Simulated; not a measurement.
# Input and output of a self-consistent single point for AgI (F-43m, 2 atoms in the cell) (unnamed code)

Method of the run: HSE06, PAW files made with PBE (plane waves; the unnamed code).

This input was run:

Unnamed-code input:
```yaml
# AgI
crystal:
  lattice:
    - [0.000000, 3.361522, 3.361522]
    - [3.361522, 0.000000, 3.361522]
    - [3.361522, 3.361522, 0.000000]
  atoms:
    - { symbol: Ag, position: [0.000000, 0.000000, 0.000000] }
    - { symbol: I, position: [0.750000, 0.750000, 0.750000] }
basis:
  ecutwfc: 420.0
kpoints:
  mp_grid:
    grid: [5, 5, 5]
hamiltonian:
  xc: hse06
  pseudopotentials:
    paw: { folder: ./paw }
    kind: paw
scf:
  occupations:
    method: fixed
output:
  forces: true
  eigenvalues: true
  stress: true
```

Output, abridged:

```
WARN output.stress: scf.convergence.dr2_threshold = 1e-7 eV (the SCF's general default) is looser than the 2e-10 eV advised for a printed stress (1e-10 eV for …
WARN output.stress: scf.exx.energy_threshold = 1e-6 eV is looser than the 2e-8 eV advised for a stress under a hybrid functional (1e-8 eV for each atom of the …
WARN dft: RAYON_NUM_THREADS=1 ignored (pool sized by the plan → 1); use --threads N
Pseudopotentials: kind: paw
Pseudopotential: Ag, paw, valence charge 19
Pseudopotential: I, paw, valence charge 17
davidson cushion auto → on  (no smearing: the cushion is to keep the highest requested band from converging to the state above it …
Crystal: 2 atoms, lattice volume = 75.969 Å³
Basis set: ecut = 420 eV, 1459 PW (Γ), exchange–correlation on 64×64×64 points (8 copies of the dense FFT grid, shifted against one another)
Bands: 22, of which v1, the nominal top of the filled ones, is band 18 counted from 1 (17 counted from 0)
Symmetry: 24 space group operations
Space group: F-43m (ITA 216), of the structure as read, at distance tolerance 4.2e-5 Å
k-points: 10 of 125 (time reversal used)
PAW frozen core: Ag, regenerated for the run's functional, and the local potential with it
PAW frozen core: I, regenerated for the run's functional, and the local potential with it
Initial density: superposition of atomic densities (chi_scale 0.1, normalization cell, long waves kept (reshape's long-wave potential 0.00 eV rms))
Initial wavefunctions: pseudopotential atomic-orbital guess
Eigensolver: davidson
Functional: x = pbe(κ = 0.804, μ = 0.2195149727645171), c = pbe(β = 0.06672455060314922), warm-up for x = pbe(κ = 0.804, μ = 0.2195149727645171) + 0.25 (exact − pbe) at short range (hse, ω = 0.20786987370883472 Å⁻¹), c = pbe(β = [...]
   [... inner SCF lines left out ...]
SCF 1 stopped early in 5 iterations: F = -15104.161469 eV  dr2 = 6.72e-5
Functional: x = pbe(κ = 0.804, μ = 0.2195149727645171) + 0.25 (exact − pbe) at short range (hse, ω = 0.20786987370883472 Å⁻¹), c = pbe(β = 0.06672455060314922); HSE06 as pw.x's `hse` composes it (authors' and Libxc's form: `xc: wpbeh`)
Exchange kernel: α = 0.2500, screened, ω = 0.2079 Å⁻¹, Wigner–Seitz truncation, v(0) = 1046.5891 eV·Å³, q-mesh 5×5×5, nearest image of the exchange supercell L = 23.77 Å, pair-density grid 18×18×18, without the augmentation charges, whose exchange [...]
SCF 2 stopped early in 5 iterations: F = -15112.322826 eV  dr2 = 6.69e-6
hybrid outer 1: dexx = +1.007e-2 eV, tail = 5.54e-5 eV
Exchange kernel: α = 0.2500, screened, ω = 0.2079 Å⁻¹, Wigner–Seitz truncation, v(0) = 1046.5891 eV·Å³, q-mesh 5×5×5, nearest image of the exchange supercell L = 23.77 Å, pair-density grid 18×18×18, without the augmentation charges, whose exchange [...]
SCF 3 converged in 4 iterations: F = -15112.323010 eV  dr2 = 9.15e-9
hybrid outer 2: dexx = +4.959e-7 eV, tail = 4.94e-8 eV, Δε = 4.60e-3 eV (about 1.83e-4 eV left of the loop's levels)
hybrid SCF converged: 2 outer / 9 inner (+5 warm-up), last move |dexx| = 4.96e-7 eV, tail = 4.94e-8 eV
Stability not checked (fock_operator)
Free energy (F): -15112.323010 eV
Frozen-core exchange: fock
Harris-Foulkes:  -15112.323010 eV  (|F-HF|=7.21e-9)
Internal energy: -15112.323010 eV  (E = F + TS)
E sigma→0 (E₀):  -15112.323010 eV
Fermi energy:    4.623119 eV
--- Per-component energies (eV) ---
  E_band       = -902.122623
  E_kinetic    = 628.378869
  E_local      = -5807.569610  (includes V_loc(G=0)·N_el)
  E_nonlocal   = 146.875985
  E_hartree    = 2682.471356
  E_xc         = -213.160244
  E_vxc        = -246.889987  (∫ρ·V_xc dr)
  E_exx        = -130.376677  (= α·E_x^exact, valence–valence)
  E_paw        = -8671.710256  (= ΣΔE_a)
  E_vpaw       = -727.109786  (= ΣTr[D̂ρ^β])
  E_aug_tail   = -0.002135  (compensation charges beyond the density's cutoff)
  E_ewald      = -3746.293940
  E_core_change = -0.936357  (= ΣΔE_core)
  E_smearing   = -0.000000  (= −TS)
  E_closure    = 0.000000  (closes the sum)
  Σ components = -15112.323010   (vs F -15112.323010, Δ=-1.82e-12)
--- Forces (eV/Å), atoms counted from 1 ---
  atom   1  Ag    -0.00000000     0.00000000    -0.00000000
  atom   2  I      0.00000000    -0.00000000    -0.00000000
  max |Σ_I F_I| component: 6.25e-17 eV/Å
--- Stress (GPa, compression-positive) ---
       -1.066100       0.000000       0.000000
        0.000000      -1.066100       0.000000
       -0.000000       0.000000      -1.066100
  P = ⅓ Tr σ = -1.0661 GPa (-10.661 kbar)
  The stress holds the Pulay correction. Without it, at fixed plane waves, as pw.x and ABINIT print it: P = -1.1271 GPa
--- Band table (eV; the first three rows and the last of 10) ---
  k-point 0: bands = ["-89.9837", "-52.1875", "-52.1875", "-52.1875", "-42.0369", "-42.0369", "-42.0369", "-42.0339", "-42.0339", "-8.4825", "0.3825", "0.3825", "0.3825", "1.2731", "1.2731", "4.6231", "4.6231", "4.6231", "7.1360", "11.7416", [...]
  k-point 1: bands = ["-89.9837", "-52.1875", "-52.1875", "-52.1874", "-42.0369", "-42.0369", "-42.0369", "-42.0339", "-42.0339", "-8.4003", "0.4391", "0.4410", "0.4410", "1.2697", "1.2697", "3.4234", "4.4021", "4.4021", "8.1345", "11.3960", [...]
  k-point 2: bands = ["-89.9837", "-52.1874", "-52.1874", "-52.1872", "-42.0370", "-42.0370", "-42.0370", "-42.0338", "-42.0338", "-8.2617", "0.5294", "0.5294", "0.7993", "1.2867", "1.2867", "1.8457", "4.0569", "4.0569", "8.6181", "12.1852", [...]
  k-point 9: bands = ["-89.9837", "-52.1874", "-52.1873", "-52.1871", "-42.0370", "-42.0370", "-42.0370", "-42.0339", "-42.0338", "-8.1773", "0.5470", "0.7230", "0.9546", "1.2667", "1.3712", "1.8986", "2.9076", "3.3580", "10.2162", "10.8532", [...]
```

The run converged, with 14 iterations in all over 3 SCF loops.

The starting cell comes from a database of computed structures (which also holds hypothetical and non-ambient phases and stackings), without a prior relaxation at this level. Its lattice was rescaled by a random factor within 2.5 % of one. Spin-orbit coupling is off. The unnamed code's pressure includes its estimate of the finite-basis (Pulay) stress.

Cost on one core of a shared machine: roughly 60 s.
